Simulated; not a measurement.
AgCl: energy against strain

AgCl (rock salt, Fm-3m, 22.087 Å³/atom at rest, cube axes along x, y and z) under a strain ε along a cube axis (axis z), the other axes held. PBE in a plane-wave DFT program (PAW, default set), 420 eV, 10×10×10 Γ-centred mesh, Fermi-Dirac smearing 0.05 eV; ions are relaxed within the symmetry of each cell.

Here s stands for strain and y for E less E0.

| strain (%) | E less E0 (meV/atom) |
|---|---|
| -1.50 | 0.88 |
| -1.00 | 0.38 |
| -0.50 | 0.09 |
| 0.00 | 0.00 |
| 0.50 | 0.09 |
| 1.00 | 0.34 |
| 1.50 | 0.75 |
| 3.00 | ? |

Fit y of the 7 rows that show it with a parabola. Least squares gives y = -0.001 - 0.0336·s + 0.3624·s². Residuals (row less fit): 0.015, -0.015, -0.016, 0.001, 0.017, 0.012, -0.014; standard error 0.018 (degrees of freedom: 4). Twice the quadratic coefficient over the volume, 2 × 0.3624 meV × 10⁴ × 0.1602 / 22.087 Å³, is the elastic constant C11 = 53 ± 1.2 GPa.

Task: What does the fit predict for y at s = 3.00, and how far is the calculated value from it?

Result: y = -0.001 - 0.0336 × 3.0 + 0.3624 × 3.0² = 3.160 meV/atom. The calculation gives 2.80 meV/atom, 0.360 meV/atom below the prediction (12.9 % of the range of y in the table). The row lies outside the fitted rows, so this is an extrapolation. From the scatter of the fitted rows alone, a prediction at this place has a standard error of 0.071 meV/atom, so the miss is 5.1 times that.

One order more, fitted to all 13 runs of the series, follows each within 0.01, so the miss is the next term of a smooth law. Rows are the converged runs of the series near zero and its far end; series whose fitted rows scatter by over a few per cent of the range, as at a crossing or softening among them, aren't shown in this form. Most that stay on the fit to the last digits aren't either.
